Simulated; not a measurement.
The parent structure is NiPbO3 (space group R3c, No. 161; a = 5.390 Å, c = 13.001 Å (hexagonal axes); non-magnetic and metallic in this run; relaxed from a cell in a computed database, its experimental status unchecked). Axes: x lies along a and z along c of the hexagonal cell.

Method: PBEsol (plane waves to 420 eV, PAW, without spin-orbit coupling).

The change: the cell is scaled by 1.0135 in all directions, atoms relaxed at fixed cell.

Stress of the strained cell less that of the base (GPa, compression positive):
```
   -6.5     0.0     0.0
    0.0    -6.5     0.0
    0.0     0.0    -4.1
```

**Question.** Which secant stiffness values (nonlinear terms included at this strain) does this give?

**Answer.** B = −ΔP/(ΔV/V₀) with ΔV/V₀ = 0.0410: B (at held cell shape, above the free-shape value) ≈ 138 GPa.

As a check, the harmonic strain energy −½ V₀ Δσ:ε is 7.8 meV/atom; the computed energy rise is 8.2 meV/atom.

Whether these cells are dynamically stable was not tested. Parallel moments seeded on the two Ni atoms were lost as the base relaxed, and c shrank from 14.017 to 13.001 Å. No Hubbard U is applied and the magnetic state is the run's own (a non-magnetic metal), and B holds for that state only; antiferromagnetic order, which fits in this 10-atom cell, was not tried and can change the structure, gap and stiffness. The final runs are not spin-polarised.

The program is a first-principles code.
